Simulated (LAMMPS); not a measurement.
Molecular dynamics of a melt made from CdSe (zinc blende) with 75 % of Cd sites Hg, 4096 atoms, at 1630 K and 0 GPa, brought to that temperature within a few picoseconds.

Model: classical MD, pair style sw, file CdTeZnSeHgS0.sw; code LAMMPS.

```tsv
r (Å)	g(r), Hg-Se	g(r), Cd-Se	g(r), Se-Se
2.140	0.001	0.004	0.000
2.180	0.000	0.004	0.000
2.220	0.004	0.007	0.000
2.260	0.018	0.051	0.000
2.300	0.047	0.105	0.000
2.340	0.099	0.257	0.000
2.380	0.232	0.436	0.000
2.420	0.441	0.837	0.000
2.460	0.824	1.25	0.000
2.500	1.20	1.94	0.000
2.540	1.71	2.64	0.000
2.580	2.17	3.44	0.000
2.620	2.76	3.90	0.001
2.660	3.19	4.24	0.001
2.700	3.39	4.69	0.008
2.740	3.62	4.72	0.017
2.780	3.54	4.34	0.046
2.820	3.33	4.20	0.113
2.860	3.19	3.67	0.227
2.900	2.84	3.28	0.391
2.940	2.67	2.77	0.650
2.980	2.39	2.34	0.954
3.020	2.12	1.96	1.24
3.060	1.84	1.63	1.57
3.100	1.58	1.33	1.71
3.140	1.43	1.19	1.87
3.180	1.20	1.02	1.96
3.220	1.07	0.920	2.02
3.260	0.986	0.764	1.99
3.300	0.861	0.706	1.96
3.340	0.791	0.721	1.79
3.380	0.720	0.561	1.67
3.420	0.658	0.547	1.54
3.460	0.631	0.527	1.45
3.500	0.603	0.511	1.34
3.540	0.566	0.480	1.34
3.580	0.571	0.480	1.18
3.620	0.613	0.487	1.14
3.660	0.637	0.515	1.12
3.700	0.626	0.527	1.05
3.740	0.630	0.512	0.963
3.780	0.657	0.552	0.967
3.820	0.641	0.541	0.989
3.860	0.672	0.622	0.952
3.900	0.709	0.651	0.963
3.940	0.704	0.634	0.921
3.980	0.738	0.705	0.983
4.020	0.751	0.725	1.03
4.060	0.761	0.724	1.04
4.100	0.794	0.777	1.07
4.140	0.798	0.792	1.11
4.180	0.828	0.792	1.15
4.220	0.832	0.820	1.15
4.260	0.819	0.885	1.16
4.300	0.855	0.873	1.25
4.340	0.853	0.866	1.20
4.380	0.898	0.927	1.25
4.420	0.901	0.940	1.25
4.460	0.900	0.925	1.22
4.500	0.903	1.03	1.21
4.540	0.912	0.940	1.21
4.580	0.908	0.979	1.20
4.620	0.918	0.930	1.22
4.660	0.928	0.993	1.21
4.700	0.917	0.993	1.15
4.740	0.924	0.960	1.17
4.780	0.916	0.995	1.13
4.820	0.937	1.02	1.14
4.860	0.927	0.999	1.12
4.900	0.928	1.03	1.10
4.940	0.929	0.978	1.06
4.980	0.923	0.969	1.08
5.020	0.927	1.04	1.04
5.060	0.929	0.986	0.987
5.100	0.927	0.992	0.981
5.140	0.934	0.991	1.00
5.180	0.975	0.962	0.970
5.220	0.975	0.962	0.944
5.260	0.968	0.987	0.941
5.300	0.953	0.939	0.938
5.340	0.950	0.969	0.923
5.380	0.969	0.993	0.901
5.420	1.01	0.993	0.913
5.460	0.986	0.992	0.918
5.500	1.01	0.994	0.877
5.540	1.00	1.03	0.917
5.580	1.02	0.998	0.910
5.620	1.03	1.02	0.888
5.660	1.03	1.07	0.896
5.700	1.03	1.01	0.893
5.740	1.08	1.04	0.906
5.780	1.07	1.11	0.868
5.820	1.07	1.04	0.904
5.860	1.07	1.08	0.883
5.900	1.08	1.04	0.875
5.940	1.09	1.07	0.921
5.980	1.09	1.06	0.913
6.020	1.10	1.09	0.891
6.060	1.09	1.06	0.902
6.100	1.08	1.01	0.953
6.140	1.07	1.07	0.939
6.180	1.06	1.09	0.923
6.220	1.09	1.05	0.944
```

Read from the full data:
- state found: liquid
- first peak of g(r), Hg-Se: 2.75 Å, height 3.6
- coordination number of Hg by Se: 3.41 (counted to 3.62 Å)
- coordination number of Se by Hg: 2.56 (counted to 3.62 Å)
- first peak of g(r), Cd-Se: 2.73 Å, height 4.7

Caution: a run this short can hold a crystal over, or a liquid under, the potential's melting point.
